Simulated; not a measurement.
Worked sum: formation energy of RuB4 (Pnnm) from the elements

We look at the formation energy of RuB4 (Pnnm) from the elements. Reaction: 4 B (R-3m) + Ru (hcp) → RuB4 (Pnnm). A negative value means that the right-hand side lies lower. The value is per atom of the solid.

RuB4 (Pnnm), 10 atoms in the cell; this is a structure built by hand that this text hasn't matched to a measured one; spin state with PBE: run without spin. Conventional cell: a = 4.758 Å, b = 5.538 Å, c = 3.130 Å, α = 90.00°, β = 90.00°, γ = 90.00°.

Setting: static, neutral cells (PAW) whose structures rest at the PBE level. The program runs with its default PAW set. Other levels take these structures. The lattices are those relaxed with PBE, so at other levels the solids can be strained. A dispersion term (D3(BJ), or D4 for r2SCAN) was computed beside these levels and is taken off wherever the name lacks it. The PAW files were made for PBE and serve at the other functionals too. Space groups of crystals are read within 0.01 Å.

Total energies of the cells in eV, at zero smearing width. They compare only within one column; the weights balance every element.

| cell | atoms | weight | r2SCAN |
|---|---|---|---|
| RuB4 (Pnnm) | 10 | +3/2 | -13033.96062 |
| B (R-3m) | 12 | −1 | -1878.64446 |
| Ru (hcp) | 2 | −3/2 | -11781.39885 |

r2SCAN: 3/2 × (-13033.96062) − (-1878.64446) − 3/2 × (-11781.39885) = -0.198 eV; dividing by 15 atoms gives -0.01 eV/atom.

What follows from the r2SCAN value: A formula unit of RuB4 has 5 atoms, so it forms with -0.0132 × 5 = -0.066 eV, or -6.4 kJ/mol at 96.485 kJ/mol per eV.
